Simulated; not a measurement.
Base system: AlP in the zinc blende structure (space group F-43m, No. 216; a = 5.4786 Å). Axes: x, y, z lie along the cube axes.

Calculations: unnamed code, r2SCAN, PAW, cutoff 500 eV, scalar-relativistic without spin-orbit coupling.

For the base:

| Property | Value |
|---|---|
| Band gap | 1.93 eV |
| Smallest direct gap | 3.91 eV |

It is then changed as follows: a free-standing slab of 6 layers (12 atoms, 2 a layer) is cut normal to [110], with 15 Å of vacuum and the in-plane cell held at bulk.

Q: What does the calculation give for the band gap after the change?

A: The band gap decreases by 0.30 eV (1.93 eV → 1.63 eV).

Q: Predict the new smallest direct gap.

A: The smallest direct gap falls by 1.91 eV (3.91 eV → 2.00 eV).

Q: What happens to the change of the spacing d12 from its bulk value of 1.937 Å?

A: The change of the spacing d12 from its bulk value of 1.937 Å is -8.8 %.

Q: How does this affect the excess energy per area of both faces?

A: The excess energy per area of both faces (slab less bulk energy over the cell's area: twice a surface energy) comes out as 2.07 J/m².

Slab and bulk use different k-meshes, which limits the precision of the excess energy. Whether these cells are dynamically stable was not tested.
